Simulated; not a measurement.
Results of r²SCAN (plane waves, PAW) for cubic perovskite CsCdCl3.

Settings: plane-wave cutoff 560 eV, 8×8×8 k mesh, Fermi–Dirac smearing 0.01 eV, scalar-relativistic PAW data made under PBE.

Computed points:

```csv
V (Å³/atom),E − E_lowest (meV/atom),P (GPa)
27.329,13.09,2.558
27.911,5.58,1.602
28.492,1.34,0.753
29.074,0.00,-0.002
29.655,1.25,-0.673
30.237,4.79,-1.269
30.818,10.38,-1.799
```

**Question.** Estimate the bulk modulus from the pressures at 28.492 and 29.655 Å³/atom, and compare it with a fit to all energies.

**Answer.** B = −V dP/dV. Between V = 28.492 and 29.655 Å³/atom, dP/dV = (-0.673 − (0.753))/(29.655 − 28.492) = -1.23 GPa per Å³/atom; at the midpoint 29.074 Å³/atom this gives B ≈ 35.6 GPa. The third-order Birch–Murnaghan fit gives V0 = 29.072 Å³/atom, B0 = 35.6 GPa, B′ = 4.9, which lies within 1 % of that estimate.

At ambient conditions CsCdCl3 is a hexagonal perovskite; the cubic cell computed here is a different, idealised structure.

Note: the relaxation could not lower the start's symmetry, so the cell can be a saddle point above a distorted one.

Spin–orbit coupling is not included.

Static lattice: no zero-point or thermal effects.
